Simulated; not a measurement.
Base system: Ga (space group Cmcm, No. 63; a = 7.656 Å, b = 4.577 Å, c = 4.536 Å; relaxed with 0.1 eV smearing). Axes: x, y, z lie along a, b, c of the conventional cell.

Level of theory: PBEsol (PAW; 420 eV plane waves; without spin-orbit coupling).

Before the change:

| Quantity | Value |
|---|---|
| Shortest interatomic distance | 2.483 Å |
| Band gap | zero |

It is then changed as follows: the cell is stretched by 1.44 % along y with no lateral relaxation, atoms relaxed at fixed cell.

Task: What happens to the energy relative to the base?

Result: The energy grows by 1.0 meV/atom.

Task: What does the calculation give for the shortest interatomic distance after the change?

Result: The shortest interatomic distance rises by 0.0106 Å to 2.493 Å.

Task: Predict the new stress.

Result: The stress (xx, yy, zz, yz, xz, xy; compression positive) is (-0.5, -1.1, -0.4, 0.0, 0.0, 0.0) GPa.

Task: What does the calculation give for the band gap after the change?

Result: The band gap remains zero.

The cells carry an imposed strain or load. Whether these cells are dynamically stable was not tested. This is not the structure that Ga has at room temperature and ambient pressure.
